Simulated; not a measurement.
The parent structure is Na in the bcc (W type) structure (space group Im-3m, No. 229).

```cif
data_Na2
_chemical_formula_sum 'Na2'
_space_group_name_H-M_alt 'Im-3m'
_space_group_IT_number 229
_space_group_name_Hall '-I 4 2 3'
_cell_length_a 4.17074
_cell_length_b 4.17074
_cell_length_c 4.17074
_cell_angle_alpha 90.000
_cell_angle_beta 90.000
_cell_angle_gamma 90.000
loop_
_atom_site_label
_atom_site_type_symbol
_atom_site_symmetry_multiplicity
_atom_site_Wyckoff_symbol
_atom_site_fract_x
_atom_site_fract_y
_atom_site_fract_z
_atom_site_occupancy
Na1 Na 2 a 0.00000 0.00000 0.00000 1
```
(The calculation used a cell of 1 atom; values per cell refer to that cell.)

The other end (x = 1) is Li in the bcc (W type) structure (space group Im-3m, No. 229): 20.25 Å³/atom, gap zero.

Calculations: PBEsol (plane waves to 420 eV, PAW, without spin-orbit coupling).

Base values:

- Shortest interatomic distance: 3.612 Å

One thing is altered: a fraction x = 0.667 of the Na sites is given to Li, ordered in a cell of 3 atoms (starting symmetry I4/mmm) and fully relaxed.

Starting cell:

```
NaLi2
1.0
    0.00000    -3.71295     0.00000
    0.00000     0.00000    -3.71295
    5.56943     1.85648     1.85648
Na Li
1 2
Direct
  0.00000   0.00000   0.00000
  0.33333   0.33333   0.66667
  0.66667   0.66667   0.33333
```

### Question
Predict the new deviation of the volume from the linear.

### Answer
The deviation of the volume from the linear (Vegard-type) interpolation comes out as -0.9 %.

### Question
Estimate the effect on the mixing energy.

### Answer
The mixing energy amounts to +0.03 eV/atom (to 0.01 eV only: unlike meshes or grids).

### Question
Estimate the effect on the shortest interatomic distance.

### Answer
The shortest interatomic distance falls by 0.571 Å (3.612 Å → 3.041 Å).

These are small ordered cells, not random alloys; other orderings at the same x differ. Whether these cells are dynamically stable was not tested. Under x(Li) = 0.667, 3 atoms, I4/mmm the cell changed shape so far that it is another structure.

The program is an electronic-structure code.
